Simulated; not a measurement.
The reference is Mn$_{3}$GeN in the anti-perovskite structure (space group Pm-3m, No. 221; a = 3.765 Å; ferromagnetic; an idealised cubic cell built from the prototype, with ferromagnetic order the only one tried).

(Cell as relaxed with PBE.)

Levels (PAW): PBE (420 eV, spin-orbit coupling left out); PBEsol (420 eV, spin-orbit coupling left out).

Each level relaxes its own structure.

| base | PBE | PBEsol |
|---|---|---|
| volume per atom | 10.67 Å³ | 10.26 Å³ |
| lattice parameter a | 3.765 Å | 3.716 Å |
| band gap | zero | zero |
| largest site moment | 0.75 μB | 0.65 μB |

Now apply this change: a hydrostatic pressure of 0.3 GPa.

```
quantity                       PBE         PBEsol
-------------------  -------------  -------------
magnetic state       ferromagnetic  ferromagnetic
lattice parameter a        3.763 Å        3.715 Å
largest site moment        0.75 μB        0.64 μB
```

PBE's lattice parameter a lies 0.048 Å above PBEsol's (1.3 %); PBE's largest site moment lies 0.11 μB above PBEsol's; the two agree on the magnetic state. Neither level is exact; PBEsol is the comparison here, not a measurement.

The magnetic state is the one reached from the starting moments; the real material's order can differ, and small cells can't hold many antiferromagnetic ones. Load acts through the strain it causes; cell and atoms are relaxed under it. Whether these cells are dynamically stable was not tested.
